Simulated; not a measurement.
**WO3 under load (space group Pm-3m): band-edge transport data**

Here is the system:

```xyz
4
Lattice="3.7867 0.0000 0.0000 0.0000 3.7867 0.0000 0.0000 0.0000 3.7867" Properties=species:S:1:pos:R:3 pbc="T T T"
W      0.0000     0.0000     0.0000
O      0.0000     0.0000     1.8933
O      1.8933     0.0000     0.0000
O      0.0000     1.8933     0.0000
```

Computed with r2SCAN with spin-orbit coupling, rigid bands (plane waves, PAW). Condition of this run: hydrostatic pressure 2 GPa (the target of the relaxation). Cell: cell and atoms relaxed with r2SCAN, then loaded as said.

| Quantity | Value |
|---|---|
| band gap | 0.76 eV |
| electron conductivity mass (300 K, dilute) | 0.30 mₑ |
| hole conductivity mass (300 K, dilute) | 1.93 mₑ |
| effective density of states N_c (300 K) | 8.7e18 cm⁻³ |
| effective density of states N_v (300 K) | 6.5e20 cm⁻³ |
| density-of-states mass, electrons | 0.49 mₑ |
| density-of-states mass, holes | 8.7 mₑ |
| Seebeck coefficient, n-type 1e19 cm⁻³, 300 K | -228 μV/K |
| best n-type power factor at 300 K for τ = 10 fs (best axis; densities from 1e16 to 1e21 cm⁻³ tried, whether or not they can be reached) | 22 μW/(cm·K²) at 3e20 cm⁻³ |
| Seebeck coefficient, p-type 1e19 cm⁻³, 300 K | 568 μV/K |

Rigid bands; masses and Seebeck coefficients take one relaxation time τ for all states and one kind of carrier; polarons and phonon drag are left out.

WO3 under load (space group Pm-3m) is not the form stable at room temperature and pressure; it is a metastable, high-pressure, high- or low-temperature or hypothetical form.
